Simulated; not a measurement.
Effect of x(S) = 0.625, 12 atoms, Pm on MoSe2

Consider MoSe2 in the 2H-MoS2 type structure (space group P6_3/mmc, No. 194; a = 3.305 Å, c = 13.091 Å; layered, stacked along the Cartesian z axis).

The other end (x = 1) is MoS$_{2}$ (space group P6_3/mmc, No. 194; layered, stacked along the Cartesian z axis): 18.07 Å³/atom, gap 1.01 eV.

One thing is altered: a fraction x = 0.625 of the Se sites is given to S, ordered in a cell of 12 atoms (starting symmetry Pm) and fully relaxed.

The values are results of r2SCAN+rVV10/PAW, no SOC, earlier PAW set, not measurements. Settings: 6×10×3 k-points, 0.05 eV Fermi–Dirac smearing, for the changed cell.

- Volume per atom: 19.02 Å³ (base 20.64 Å³)
- Density: 5.68 g/cm³ (base 6.81 g/cm³)
- Band gap: 0.75 eV (base 0.98 eV)
- Gap character (in this cell's own zone, which can be folded): indirect, Γ → Γ–Z (62 % along)
- Valence-band top at Γ (three highest levels, from the VBM): 0.00, -0.94, -0.99 eV (base 0.00, -0.98, -1.03 eV)
- Mixing energy: +8 meV/atom
- Deviation of the volume from the linear (Vegard-type) interpolation: -0.1 %
- Bowing parameter b of this ordering, from Eg = [1−x] Eg[0] + x Eg[1] − b x [1−x]: 1.1 eV
- Mean first-shell distances: Se–Mo 2.515 Å (end compound 2.527 Å), S–Mo 2.411 Å (end compound 2.404 Å)

Final structure:

```xyz
12
Lattice="5.5765 0.0000 0.0000 0.0000 3.2207 0.0000 -0.0029 0.0000 12.7053" Properties=species:S:1:pos:R:3 pbc="T T T"
Mo     3.7317     0.0000     3.1359
Mo     0.9118     1.6104     3.1349
Mo     4.6452     1.6104     9.5396
Mo     1.8580     0.0000     9.5423
S      3.7154     0.0000     7.9998
S      0.9293     1.6104     8.0002
S      4.6448     1.6104     1.6095
Se     1.8583     0.0000     1.4488
Se     4.6431     1.6104     4.8432
Se     1.8590     0.0000     4.8123
S      3.7192     0.0000    11.0836
S      0.9255     1.6104    11.0817
```

These are small ordered cells, not random alloys; other orderings at the same x differ. Stability against distortions was not tested. Labels are those of the standard path for the cell's own space group.
